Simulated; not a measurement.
Start from Li₂Se in the anti-fluorite structure (space group Fm-3m, No. 225; a = 5.945 Å). Axes: x, y, z lie along the cube axes.

Computed with PBEsol (PAW, scalar-relativistic without spin-orbit coupling).

The change: a pure shear with ε_xy = ε_yx = 0.0200; the atoms relax in the strained cell.

Q: Predict the stress tensor and what it implies for the stiffness.

A: Stress of the strained cell less that of the base (GPa, compression positive):
```
   0.04   -1.14    0.00
  -1.14    0.04    0.00
   0.00    0.00    0.04
```

Then −Δσ/γ with γ = 2ε = 0.0400 gives secant stiffness values (nonlinear terms included at this strain): C66 ≈ 28 GPa.

Whether these cells are dynamically stable was not tested.
